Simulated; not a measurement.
A computed series for GaN: response to strain

The reference is GaN in the wurtzite structure (space group P6_3mc, No. 186; a = 3.2186 Å, c = 5.2435 Å). Axes: x lies along a and z along c of the hexagonal cell.

Strains are applied to the cell and any free atomic positions relax; under biaxial strain the out-of-plane vector relaxes too.

Level of theory: PBE, no SOC, earlier PAW set.

Candidates:
(a) isotropic strain −1.95 %
(b) uniaxial strain ε_yy = +5.01 %
(c) tensor shear ε_yz = −0.86 %
(d) isotropic strain +5.67 %
(e) biaxial strain +3.84 %, plane normal [001], relaxed out of plane

Before the change:

```
Quantity    Value
--------  -------
Band gap  1.71 eV
```

Task: Order them by band gap, highest first.

Result: (a) isotropic strain −1.95 % (2.10 eV), (c) tensor shear ε_yz = −0.86 % (1.68 eV), (b) uniaxial strain ε_yy = +5.01 % (1.29 eV), (e) biaxial strain +3.84 %, plane normal [001], relaxed out of plane (1.22 eV), (d) isotropic strain +5.67 % (0.63 eV)

No phonon test of stability was made.
